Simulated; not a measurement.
**Effect of x(Pt) = 0.25, 8 atoms, P4/mmm on MgSe**

Consider MgSe in the rock salt structure (space group Fm-3m, No. 225; a = 5.508 Å).

The other end (x = 1) is MgPt in a hypothetical rock salt structure (space group Fm-3m, No. 225), not the FeSi-type structure of real MgPt: 18.83 Å³/atom, gap zero. The mixing energy and the volume deviation refer to this hypothetical end.

Modification: a fraction x = 0.25 of the Se sites is given to Pt, ordered in a cell of 8 atoms (starting symmetry P4/mmm) and fully relaxed.

The values are results of PBE (PAW, no SOC), not measurements. k-mesh 12×12×5 (Γ-centred); smearing 0.05 eV (Fermi–Dirac), for the changed cell.

```tsv
quantity	base	changed	shift
volume per atom	20.89 Å³	20.56 Å³	-0.33 Å³
density	4.10 g/cm³	5.34 g/cm³	+1.24 g/cm³
shortest interatomic distance	2.754 Å	2.722 Å	-0.032 Å
band gap	1.77 eV	0.71 eV	-1.07 eV
gap character (in this cell's own zone, which can be folded)	–	indirect, A → R	–
electron mass (principal values)	0.24, 0.24, 0.48 mₑ	0.086, 0.21, 0.38 mₑ	–
hole mass (principal values)	–	0.16, 0.16, 1.7 mₑ	–
mixing energy (to 0.01 eV only: unlike meshes or grids)	–	+0.05 eV/atom	–
deviation of the volume from the linear (Vegard-type) interpolation	–	+0.9 %	–
mean first-shell distances	–	Se–Mg 2.743 Å (end compound 2.754 Å), Pt–Mg 2.728 Å (end compound 2.660 Å)	–
```

Final structure:

```
Mg4PtSe3
1.0
    3.86222     0.00000     0.00000
    0.00000     3.86222     0.00000
    0.00000     0.00000    11.02574
Se Pt Mg
3 1 4
Direct
  0.00000   0.00000   0.75053
  0.50000   0.50000   0.50000
  0.00000   0.00000   0.24947
  0.50000   0.50000   0.00000
  0.00000   0.00000   0.50000
  0.50000   0.50000   0.24685
  0.00000   0.00000   0.00000
  0.50000   0.50000   0.75315
```

These are small ordered cells, not random alloys; other orderings at the same x differ. With Pt present, leaving out spin-orbit coupling can shift gaps and masses markedly. Effective masses come from finite differences of ±0.01 Å⁻¹. No symmetry-breaking start was tried, so stability is untested. No spin polarisation for MgPt. k-point labels follow each cell's own Brillouin zone.
